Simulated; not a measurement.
A geometry from early in the relaxation of the (100) surface of diamond, 1 pair of surface atoms bonded, H on 1 of 2 dangling bonds, none on a paired C at depth 0.0 Å (bottom of the slab: built like the top, H on every dangling bond, free).

```xyz
27
Lattice="5.0509 0.0000 0.0000 0.0000 2.5255 0.0000 0.0000 0.0000 28.0000" Properties=species:S:1:pos:R:3 pbc="T T T"
C      1.7298     0.0000     9.1394
C      3.3208     0.0000     9.1393
C      1.3461     1.2627     9.9825
C      3.7046     1.2627     9.9823
C      2.5254     1.2627    10.9665
C     -0.0002     1.2627    10.7788
C      2.5253     0.0000    11.8253
C     -0.0001     0.0000    11.7093
C      3.8104     0.0000    12.6604
C      1.2403     0.0000    12.6603
C      3.7882     1.2627    13.5535
C      1.2627     1.2627    13.5535
C      0.0000     1.2627    14.4465
C      2.5255     1.2627    14.4465
C      0.0219     0.0000    15.3396
C      2.5036     0.0000    15.3396
C      1.2624     0.0000    16.2887
C      3.7881     0.0000    16.1766
C      1.2627     1.2627    17.2175
C      3.7981     1.2627    17.0363
C      2.6038     1.2627    18.0117
C     -0.0723     1.2627    18.0252
C      3.0399     0.0000    18.7975
C      4.6146     0.0000    18.8776
H      1.2918     0.0000     8.1116
H      3.7586     0.0000     8.1115
H      5.0360     0.0000    19.9094
```

Model: 27-atom slab, 12.0 Å thick at the start with caps and adatoms (thin: gaps and levels are the slab's own), 5x9x1 mesh, Fermi-Dirac 0.025 eV, dipole correction, one frame; start symmetry kept, larger cells not searched; spin-polarised, no spin-orbit, no U.

### Question
Which of the free atoms feel forces over three tenths of the largest in PBE run with an electronic-structure code, and what are they? Held atoms (counted from 1): 11, 12, 13, 14.

### Answer


```
atom  Fx (eV/Å)    Fy     Fz
----  ---------  ----  -----
C21        0.71  0.00   1.74
C23       -0.86  0.00  -1.03
C4        -0.59  0.00  -0.99
C3         0.59  0.00  -0.98
C22       -0.31  0.00   0.95
C1        -0.80  0.00   0.39
C2         0.80  0.00   0.39
C24        0.09  0.00  -0.64
C9        -0.60  0.00   0.04
C10        0.60  0.00   0.01
C16        0.58  0.00  -0.02
C15       -0.55  0.00  -0.04
H27       -0.12  0.00  -0.53
H25        0.14  0.00   0.52
H26       -0.14  0.00   0.52
```
